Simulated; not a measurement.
The parent structure is IrO2 in the rutile structure (space group P4_2/mnm, No. 136; a = 4.529 Å, c = 3.180 Å).

Structures relaxed with DFT with PBE, PAW potentials and a 420 eV plane-wave cutoff, scalar-relativistic without spin-orbit coupling.

Base:

Simulated powder pattern, Cu Kα1, λ = 1.54056 Å (kinematic, ideal powder, no thermal factors, no anomalous dispersion; the 14 strongest lines at most, above 2 %, up to 2θ = 90°):

| 2θ (°) | I/Imax (%) | hkl |
|---|---|---|
| 27.83 | 100 | (110) |
| 34.43 | 97 | (101) |
| 39.77 | 29 | (200) |
| 53.60 | 70 | (211) |
| 57.50 | 15 | (220) |
| 57.96 | 8.3 | (002) |
| 65.07 | 17 | (310) |
| 65.49 | 19 | (112) |
| 68.78 | 19 | (301) |
| 72.59 | 11 | (202) |
| 82.49 | 17 | (321) |
| 85.73 | 4.6 | (400) |
| 86.11 | 10 | (222) |

Modification: Se replaces 75.0 % of the O, ordered in a cell of 12 atoms (starting symmetry Pc) and fully relaxed.

Starting cell:

```yaml
crystal:
  lattice:
    - [-5.41995, 0.00000, 0.00000]
    - [0.00000, -5.41995, 3.80512]
    - [0.00000, 5.41995, 3.80512]
  atoms:
    - { symbol: Ir, position: [0.00000, 0.00000, 0.00000] }
    - { symbol: Ir, position: [0.00000, 0.50000, 0.50000] }
    - { symbol: Ir, position: [0.50000, 0.00000, 0.50000] }
    - { symbol: Ir, position: [0.50000, 0.50000, 0.00000] }
    - { symbol: Se, position: [0.69157, 0.84579, 0.15421] }
    - { symbol: Se, position: [0.69157, 0.34579, 0.65421] }
    - { symbol: Se, position: [0.19157, 0.15421, 0.34579] }
    - { symbol: O, position: [0.19157, 0.65421, 0.84579] }
    - { symbol: Se, position: [0.80843, 0.84579, 0.65421] }
    - { symbol: Se, position: [0.80843, 0.34579, 0.15421] }
    - { symbol: Se, position: [0.30843, 0.65421, 0.34579] }
    - { symbol: O, position: [0.30843, 0.15421, 0.84579] }
```

Question: Predict the new powder pattern.

Answer: 
Simulated powder pattern, Cu Kα1, λ = 1.54056 Å (kinematic, ideal powder, no thermal factors, no anomalous dispersion; the 14 strongest lines at most, above 2 %, up to 2θ = 90°):

| 2θ (°) | I/Imax (%) | hkl |
|---|---|---|
| 23.07 | 100 | (1 1 -1) |
| 30.38 | 38 | (2 0 -2) |
| 30.54 | 86 | (111) |
| 35.21 | 17 | (2 1 -2) |
| 43.35 | 25 | (1 1 -3) |
| 43.87 | 26 | (3 1 -1) |
| 46.25 | 39 | (022) |
| 46.50 | 38 | (220) |
| 47.16 | 19 | (2 2 -2) |
| 49.80 | 20 | (3 1 -3) |
| 51.10 | 20 | (202) |
| 52.92 | 12 | (2 0 -4) |
| 53.60 | 14 | (4 0 -2) |
| 56.32 | 20 | (1 3 -1) |

The indices refer to each structure's own conventional cell; one index is shown for lines that coincide. The space group is now Pc (No. 7).

These are small ordered cells, not random alloys; other orderings at the same x differ. Stability against distortions was not tested. No Hubbard U is applied, and correlation can decide whether such a compound is a metal. All final runs are without spin polarisation.
